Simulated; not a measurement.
## A self-consistent single point of PtAs2 (Pa-3, 12 atoms in the cell) with the unnamed code

Method of the run: LDA (PW92), PAW files made with PBE (plane waves; the unnamed code).

Input:

Unnamed-code input:
```yaml
# PtAs2
crystal:
  lattice:
    - [6.029700, 0.000000, 0.000000]
    - [0.000000, 6.029700, 0.000000]
    - [0.000000, 0.000000, 6.029700]
  atoms:
    - { symbol: As, position: [0.617000, 0.883000, 0.117000] }
    - { symbol: As, position: [0.117000, 0.617000, 0.883000] }
    - { symbol: As, position: [0.617000, 0.617000, 0.617000] }
    - { symbol: As, position: [0.383000, 0.383000, 0.383000] }
    - { symbol: As, position: [0.883000, 0.117000, 0.617000] }
    - { symbol: As, position: [0.883000, 0.383000, 0.117000] }
    - { symbol: As, position: [0.117000, 0.883000, 0.383000] }
    - { symbol: As, position: [0.383000, 0.117000, 0.883000] }
    - { symbol: Pt, position: [0.000000, 0.500000, 0.500000] }
    - { symbol: Pt, position: [0.500000, 0.000000, 0.500000] }
    - { symbol: Pt, position: [0.000000, 0.000000, 0.000000] }
    - { symbol: Pt, position: [0.500000, 0.500000, 0.000000] }
basis:
  ecutwfc: 420.0 eV
kpoints:
  mp_grid:
    grid: [3, 3, 3]
hamiltonian:
  xc: lda
  pseudopotentials:
    paw: { folder: ./paw }
    kind: paw
scf:
  occupations:
    method: gaussian
    width: 0.02 eV
output:
  forces: true
  eigenvalues: true
  stress: true
```

Output, abridged:

```
WARN dft: RAYON_NUM_THREADS=1 ignored (pool sized by the plan → 1); use --threads N
Pseudopotentials: kind: paw
Pseudopotential: As, paw, valence charge 15
Pseudopotential: Pt, paw, valence charge 18
Crystal: 12 atoms, lattice volume = 219.224 Å³
Basis set: ecut = 420 eV, 4337 PW (Γ)
Bands: 116, of which v1, the nominal top of the filled ones, is band 96 counted from 1 (95 counted from 0)
Symmetry: 24 space group operations
Space group: Pa-3 (ITA 205), of the structure as read, at distance tolerance 6.0e-5 Å
k-points: 4 of 27
PAW frozen core: As, regenerated for the run's functional, and the local potential with it
PAW frozen core: Pt, regenerated for the run's functional, and the local potential with it
Initial density: superposition of atomic densities (chi_scale 0.1, normalization cell, long waves kept (reshape's long-wave potential 0.00 eV rms))
Initial wavefunctions: pseudopotential atomic-orbital guess
Eigensolver: davidson
Functional: x = slater, c = lda
SCF iter   1: F=—  HF=-87186.215906 eV  |F-HF|=—  |Δ(HF+E_count)|=         —  Δρ=9.66e-2  dr2=2.59e1  ethr=3.10e-3  ⟨swp⟩=6.0  Hψ=1570  notcnv=0
all-band conjugate gradients solve this SCF's bands
preconditioner: auto → Resta (q_TF=auto, 2.669 Å⁻¹)
SCF iter   2: F=—  HF=-87182.038375 eV  |F-HF|=—  |Δ(HF+E_count)|=    4.18e0  Δρ=4.42e-2  dr2=5.30e0  ethr=3.10e-3  ⟨swp⟩=2.0  Hψ=659  notcnv=0  defer=56
SCF iter   3: F=—  HF=-87181.016596 eV  |F-HF|=—  |Δ(HF+E_count)|=    1.02e0  Δρ=6.69e-3  dr2=8.73e-2  ethr=2.76e-3  ⟨swp⟩=2.0  Hψ=551  notcnv=0  defer=56
SCF iter   4: F=—  HF=-87180.999001 eV  |F-HF|=—  |Δ(HF+E_count)|=   1.76e-2  Δρ=1.02e-3  dr2=1.82e-3  ethr=4.55e-5  ⟨swp⟩=3.0  Hψ=885  notcnv=0  defer=59
SCF iter   5: F=—  HF=-87180.994910 eV  |F-HF|=—  |Δ(HF+E_count)|=   4.09e-3  Δρ=5.47e-4  dr2=6.24e-4  ethr=9.48e-7  ⟨swp⟩=2.0  Hψ=744  notcnv=0  defer=59
SCF iter   6: F=—  HF=-87180.994815 eV  |F-HF|=—  |Δ(HF+E_count)|=   9.52e-5  Δρ=1.39e-4  dr2=4.81e-5  ethr=3.25e-7  ⟨swp⟩=3.0  Hψ=776  notcnv=0  defer=59
SCF iter   7: F=—  HF=-87180.994687 eV  |F-HF|=—  |Δ(HF+E_count)|=   1.28e-4  Δρ=2.70e-5  dr2=1.43e-6  ethr=2.51e-8  ⟨swp⟩=2.0  Hψ=565  notcnv=0  defer=59
SCF iter   8: F=-87180.994687 eV  HF=-87180.994687 eV  |F-HF|=8.47e-9  |Δ(HF+E_count)|=   1.58e-7  Δρ=4.46e-6  dr2=4.35e-8  ethr=5.21e-11  ⟨swp⟩=11.2  Hψ=2479  notcnv=0
SCF 1 converged in 8 iterations: F = -87180.994687 eV  dr2 = 4.35e-8
SCF converged after 8 iterations
Free energy (F): -87180.994687 eV
Harris-Foulkes:  -87180.994687 eV  (|F-HF|=8.47e-9)
Internal energy: -87180.994687 eV  (E = F + TS)
E sigma→0 (E₀):  -87180.994687 eV
Fermi energy:    14.156509 eV
--- Per-component energies (eV) ---
  E_band       = -2682.023355
  E_kinetic    = 3167.865258
  E_local      = -21746.262565  (includes V_loc(G=0)·N_el)
  E_nonlocal   = -2272.077330
  E_hartree    = 11050.443044
  E_xc         = -1489.595911
  E_vxc        = -1681.477233  (∫ρ·V_xc dr)
  E_paw        = -52290.018742  (= ΣΔE_a)
  E_vpaw       = -2250.953414  (= ΣTr[D̂ρ^β])
  E_aug_tail   = 0.004186  (compensation charges beyond the density's cutoff)
  E_ewald      = -23619.810092
  E_core_change = 18.457465  (= ΣΔE_core)
  E_smearing   = -0.000000  (= −TS)
  E_closure    = 0.000000  (closes the sum)
  Σ components = -87180.994687   (vs F -87180.994687, Δ=0.00e0)
--- Forces (eV/Å), atoms counted from 1 ---
  atom   1  As    -0.08411825     0.08411825    -0.08411825
  atom   2  As    -0.08411825    -0.08411825     0.08411825
  atom   3  As    -0.08411825    -0.08411825    -0.08411825
  atom   4  As     0.08411825     0.08411825     0.08411825
  atom   5  As     0.08411825    -0.08411825    -0.08411825
  atom   6  As     0.08411825     0.08411825    -0.08411825
  atom   7  As    -0.08411825     0.08411825     0.08411825
  atom   8  As     0.08411825    -0.08411825     0.08411825
  atom   9  Pt     0.00000000    -0.00000000    -0.00000000
  atom  10  Pt     0.00000000    -0.00000000     0.00000000
  atom  11  Pt     0.00000000    -0.00000000    -0.00000000
  atom  12  Pt     0.00000000    -0.00000000    -0.00000000
  max |Σ_I F_I| component: 9.71e-17 eV/Å
--- Stress (GPa, compression-positive) ---
       -6.423717      -0.000000       0.000000
       -0.000000      -6.423717       0.000000
        0.000000       0.000000      -6.423717
  P = ⅓ Tr σ = -6.4237 GPa (-64.237 kbar)
  The stress holds the Pulay correction. Without it, at fixed plane waves, as pw.x and ABINIT print it: P = -6.4745 GPa
--- Band table (eV) ---
  k-point 0: bands = ["-85.3728", "-85.3728", "-85.3728", "-85.3728", "-39.4444", "-39.4444", "-39.4444", "-39.4436", "-39.4436", "-39.4432", "-39.4432", "-39.4432", "-39.3120", "-39.3118", "-39.3118", "-39.3118", "-21.9827", "-21.9827", "-21.9827", [...]
  k-point 1: bands = ["-85.3728", "-85.3728", "-85.3728", "-85.3728", "-39.4442", "-39.4442", "-39.4442", "-39.4438", "-39.4435", "-39.4434", "-39.4434", "-39.4433", "-39.3119", "-39.3119", "-39.3118", "-39.3118", "-21.9824", "-21.9824", "-21.9817", [...]
  k-point 2: bands = ["-85.3728", "-85.3728", "-85.3728", "-85.3728", "-39.4443", "-39.4442", "-39.4440", "-39.4439", "-39.4437", "-39.4435", "-39.4433", "-39.4433", "-39.3119", "-39.3118", "-39.3118", "-39.3118", "-21.9819", "-21.9815", "-21.9815", [...]
  k-point 3: bands = ["-85.3728", "-85.3728", "-85.3728", "-85.3728", "-39.4444", "-39.4442", "-39.4442", "-39.4441", "-39.4434", "-39.4434", "-39.4432", "-39.4432", "-39.3119", "-39.3119", "-39.3119", "-39.3119", "-21.9812", "-21.9812", "-21.9812", [...]
```

The run converged in 8 iterations.

The starting cell has typed, rounded lattice constants, without a prior relaxation at this level. Its lattice was rescaled by a random factor within 2.5 % of one. Spin-orbit coupling is off. With a pressure of about -6 GPa the cell is away from its equilibrium volume at this level. The unnamed code's pressure includes its estimate of the finite-basis (Pulay) stress.
